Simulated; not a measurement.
For RuAl2 (Fddd, No. 70, 6 atoms in the cell; start mp-10910), PBEsol (PAW) gives:

- bulk modulus = 179 GPa
- cohesive energy = 5.82 eV/atom
- band gap = 0.08 eV

Q: What does r²SCAN (plane waves, PAW) give for the same quantities?

A: 
- bulk modulus: 183 GPa (rises by 2.2 %)
- cohesive energy: 5.26 eV/atom (falls by 0.56 eV/atom)
- band gap: 0.17 eV (rises by 0.09 eV)

Changes are worked out from the printed values.

Unless a cell is named, each level is at its own relaxed cell (PBEsol 13.70, r²SCAN 13.74 Å³/atom).

Levels without +SOC have no spin–orbit coupling; where heavier elements are present it shifts gaps, mostly down, and can invert bands. Density-functional gaps are differences of (generalised) Kohn–Sham levels.

Caveats: the bulk modulus is −V dP/dV from two relaxed cells at ±2 % in volume (PBEsol, r²SCAN); the relaxation could not lower the start's symmetry, so the cell can be a saddle point above a distorted one (PBEsol, r²SCAN). The program's density-functional and Hartree–Fock values are scalar-relativistic unless marked +SOC, with PAW data made under PBE.

A start named mp-… is a Materials Project structure, which need not be a measured phase.
